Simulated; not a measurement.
**Worked sum: energy of configuration A over configuration B**

Subject: the energy of configuration A over configuration B. The value is E(A) − E(B).

A: a supercell of 64 sites of Al (fcc, Fm-3m) with one empty Al site amid 11 Al and the V; V on an Al site (11 Al at 2.72–2.80 Å); the closest two of these centres are 3.0 Å apart; spin state with PBE: no moments.

B: a supercell of 64 sites of Al (fcc, Fm-3m) with one empty Al site amid 12 Al; V on an Al site (12 Al at 2.78–2.83 Å); the closest two of these centres are 4.0 Å apart; spin state with PBE: no moments.

The program with PAW potentials; structures come from PBE relaxations, nuclei static, no net charge. The program runs with its PAW set soft_1. Other levels take these structures. The lattices are those relaxed with PBE, so at other levels the solids can be strained, which adds to the spread. Larger cells are relaxed from a start prepared with the learned potential CHGNet, on a coarser mesh till forces fall under 0.03 eV/Å, which some starts already meet. A dispersion term (D3(BJ), or D4 for r2SCAN) was computed beside these levels and is taken off wherever the name lacks it. Space groups of crystals are read within 0.01 Å. Cell A has symmetry Imm2 within 0.02 Å and got no random move, so less symmetric positions, which may lie lower, weren't tried. Cell B has symmetry I4mm within 0.02 Å and got no random move, so less symmetric positions, which may lie lower, weren't tried.

Total energies of the cells in eV, at zero smearing width. They compare only within one column; the weights balance every element.

```
cell          atoms  weight           PBE          RPBE
------------  -----  ------  ------------  ------------
A: Al:2 V_Al     63      +1  -36237.51675  -36424.27478
B: Al:2 V_Al     63      −1  -36237.84939  -36424.61223
```

PBE: (-36237.51675) − (-36237.84939) = 0.333 eV.

RPBE: (-36424.27478) − (-36424.61223) = 0.337 eV.

What follows from the PBE value: With equal degeneracies and no entropy terms, the ratio of A to B in equilibrium is exp(−ΔE/k_BT) with ΔE = 0.333 eV: 2.5×10^-6 at 300 K and 0.021 at 1000 K.
